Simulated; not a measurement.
Amorphous alumina (Al28O42), 70 atoms at 3.16 g/cm³, one PBE-relaxed geometry, zone centre. Methods: PBE, scalar-relativistic without spin-orbit coupling; r2SCAN, scalar-relativistic without spin-orbit coupling; HSE06, scalar-relativistic without spin-orbit coupling. Plane waves to 420 eV (r2SCAN 500 eV); exact exchange is cut at the cell's faces. At PBE the levels at the filled edge of the gap are localised (band-tail or defect states), and the nearest spread-out levels lie 4.3 eV apart at the zone centre. All rungs ran without spin polarisation.

The cell was made by melting and quenching with the CHGNet potential and then relaxed with DFT. O atoms were pushed apart under 1.9 Å during the dynamics, to hinder bonds among them. The hot cell started wider than the set density and was brought back towards it in steps. It is the lowest in DFT energy of 8 quenches. It is a model cell: composition and starting density were chosen by hand, and all elements were melted together. No dispersion term was used. Its density started from a set value of 3.16 and ended at 3.16 g/cm³. The quench (nominally 140 K/ps over its main leg) was far faster than any real one, so the model tends to hold more defects than a real film. A cell of this size samples the disorder only roughly. The volume was held where the preparation left it and the shape relaxed, at a PBE pressure of 1.3 GPa. Stress components on the final sampling reach 1.3 GPa.

The relaxation ran on the zone centre alone. At PBE the level gap is 3.41 eV on a 2×2×2 Γ-centred mesh, and the spacing at the zone centre alone 3.40 eV.

Question: What zone-centre spacing does r2SCAN give, roughly?

Answer: 4.05 eV (+0.65 eV against PBE).

Question: What zone-centre spacing does HSE06 give, roughly?

Answer: 5.08 eV (+1.68 eV against PBE).

The highest filled and the lowest empty state spread over these numbers of atoms (participation numbers): PBE: 2.7 and 64.2; r2SCAN: 2.6 and 63.9; HSE06: 2.5 and 63.9.
